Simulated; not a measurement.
A stack in vacuum: 2 layers of Sb2Te3, started at antiparallel, shifted by (1/3,2/3) (facing atoms over hollows or bridges).

Levels used, each named beside its values: PBE+D3(BJ) (plane waves to 420 eV, PAW); HSE06 (plane waves to 420 eV, PAW). Geometries and values that name no level are of the first. Scalar-relativistic, without spin–orbit coupling; with elements this heavy it can move edges by tenths of an eV. Its k-point mesh 9×9×1, Fermi–Dirac width 0.01 eV. HSE06 ran on meshes of its own (6×6×1); its edges and gaps are taken over the mesh and over extra points off it, mostly where PBE has its edges. A dipole correction is on.

Q: Predict its spacing, binding and gap.

A: The gap between facing atomic planes is 2.79 Å and the step of the vacuum level across the stack (top less bottom) comes out as -0.06 eV. The interaction energy of the frozen layers is -27.7 meV/Å², the interaction energy without the D3 term at this geometry is +0.3 meV/Å² and the PBE gap over the mesh and listed points off it is 0.48 eV, direct. The valence and conduction edges under the vacuum level of the lower face is 4.70 and 4.21 eV and the HSE06 gap at the same geometry comes out as 0.72 eV.
